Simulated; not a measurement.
Cell and atoms of amorphous silicon (Si$_{64}$): The frame is taken from the quench, at a set temperature of 300 K (mean kinetic temperature of the stretch 326 K), run with the CHGNet potential and a short-range wall. The volume is set by the preparation, not predicted. It is a model cell: composition and starting density were chosen by hand, and all elements were melted together. Levels lie close to the Fermi energy in this frame, and no moments were tried. The stretch lasted under a few ps.

```xyz
64
Lattice="10.9329 0.0000 0.0000 0.0000 10.9329 0.0000 0.0000 0.0000 10.9329" Properties=species:S:1:pos:R:3 pbc="T T T"
Si     5.7417     5.3241     5.4911
Si     8.0991     9.6624     9.2552
Si    10.1391     4.7632     6.3947
Si     9.7136     2.3660     7.8761
Si     2.5875     3.5997     3.5792
Si     6.5748     9.5035     7.1184
Si     0.1340     6.1142     8.3423
Si     3.5600     5.2261     2.3112
Si     9.2691     3.3939     9.9648
Si     1.4910     8.0997     5.3632
Si     3.8529    10.2732     4.9066
Si     5.4100     2.9106     5.9907
Si     0.7974     3.1541    10.7716
Si     7.8460     5.5496     6.4830
Si     5.6763     0.9485     3.4134
Si     8.2469     0.8245     2.8458
Si     6.7050     0.5999     8.6325
Si     6.4695     8.1120     9.6789
Si     7.8354     8.3580     4.0924
Si     3.8491     5.2994     7.3179
Si     9.2762     6.7960     0.9268
Si     4.1867     0.7370     0.0073
Si     5.3532     7.3762     7.2300
Si     7.3902     1.8558    10.5659
Si     3.9055     1.8173     4.6216
Si     1.2519     8.1300     8.1407
Si     7.4701     6.0541     8.7255
Si     0.5051     3.5191     2.1240
Si     5.5877    10.3544     1.6075
Si     2.0491     4.7197     5.5649
Si     9.6649     9.6076     3.3368
Si    10.6333     1.4495     2.7441
Si     9.4241     5.7542     9.7824
Si    10.8673     5.8043     2.4665
Si     6.2088     8.0514     2.5268
Si     2.7701     8.3191    10.0243
Si     3.3930     6.0588     9.6526
Si    10.7977     9.8588     5.9082
Si     4.8913     5.1066     0.2894
Si     5.0595     6.5224     3.5578
Si     0.5181     6.1354     4.7051
Si     1.9511     6.9835     1.8049
Si     0.2786     1.0313     4.8917
Si     5.2259     2.9097    10.5108
Si     4.6618     9.8742     9.1351
Si     2.4396     2.1505     7.9650
Si     1.7195     4.4868     9.2306
Si     9.9444    10.8944     7.8294
Si     0.7854    10.5334     1.5807
Si     1.6808     0.8710    10.7640
Si     6.8968     6.6743     0.7204
Si     7.4232     1.9631     6.8552
Si     9.6776     9.2530     1.0693
Si     7.6332    10.6073     0.4025
Si     3.9158     8.0096     5.3473
Si     8.8624     1.0536     5.2538
Si     3.7045     8.8115     1.3712
Si     0.6761     2.8609     6.4311
Si     4.4863     3.1531     8.2072
Si     8.2186     7.8888     6.3944
Si     3.2956    10.6908     7.3852
Si     1.1703    10.5453     8.7329
Si     2.3143     9.4475     3.1691
Si     7.1020    10.4574     4.7234
```

These are PBE, scalar-relativistic without spin-orbit coupling (plane waves to 420 eV, PAW) values and carry that method's errors. Sampling: one k-point at (1/4, 1/4, 1/4); Fermi-Dirac width 0.05 eV; no spin polarisation. One k-point is coarse where levels lie close to the Fermi energy, as here: forces can move by some tenths of an eV/Å on a denser mesh.

What static pressure (without the ions' kinetic part) does the frame have on this sampling and cutoff?

-0.77 GPa

List the forces that the calculation returns.


```csv
atom,Fx,Fy,Fz
Si1,-0.06,-0.68,0.40
Si2,1.79,0.13,-1.55
Si3,0.28,1.51,-0.26
Si4,-0.61,-0.03,0.06
Si5,-0.35,-0.92,-0.09
Si6,-0.01,0.31,-0.42
Si7,0.61,-1.21,-1.31
Si8,0.55,1.17,-0.69
Si9,0.77,-0.99,0.33
Si10,0.22,0.95,0.33
Si11,-0.29,1.14,0.54
Si12,0.70,0.77,0.76
Si13,-1.14,-1.27,0.66
Si14,0.10,-0.31,0.12
Si15,1.05,-0.85,-0.40
Si16,0.66,0.40,0.13
Si17,-0.41,-0.09,-0.11
Si18,-0.50,-1.03,-0.13
Si19,0.24,-0.54,0.43
Si20,0.10,0.04,-0.14
Si21,0.17,0.49,0.40
Si22,-0.57,-0.26,-0.49
Si23,0.03,-0.05,-0.42
Si24,0.24,1.48,-0.45
Si25,-0.73,-0.04,-0.41
Si26,0.22,0.72,-0.54
Si27,-1.17,0.42,-0.64
Si28,0.84,0.51,0.49
Si29,-0.60,0.24,-0.25
Si30,0.88,-0.57,0.82
Si31,-0.37,0.37,1.55
Si32,-0.85,-0.58,-0.71
Si33,-0.08,-0.36,1.23
Si34,-0.15,0.07,-0.48
Si35,0.29,0.82,-1.29
Si36,0.57,-0.26,0.42
Si37,0.34,0.18,0.04
Si38,-0.18,-0.47,-1.39
Si39,0.37,0.43,0.56
Si40,-1.50,-0.78,1.57
Si41,-1.46,0.22,0.48
Si42,0.34,-0.02,-0.01
Si43,0.43,0.36,1.23
Si44,0.27,-0.68,-0.53
Si45,-0.21,0.87,0.50
Si46,-0.65,-0.35,-0.01
Si47,0.03,0.43,-0.87
Si48,-0.69,-0.25,1.02
Si49,-0.24,-0.26,0.31
Si50,0.94,0.32,-0.46
Si51,-0.92,0.21,0.00
Si52,0.63,0.44,-0.31
Si53,0.04,-0.43,-0.87
Si54,0.45,0.00,1.44
Si55,0.28,-1.02,0.15
Si56,-0.43,0.20,-0.34
Si57,0.26,-0.47,-0.52
Si58,0.30,-0.62,-0.01
Si59,0.77,0.29,-0.30
Si60,0.38,-0.01,0.07
Si61,-0.70,0.35,-0.08
Si62,0.39,-0.10,-0.42
Si63,-1.12,-0.35,-0.10
Si64,-0.53,0.02,0.97
```
(forces in eV/Å)
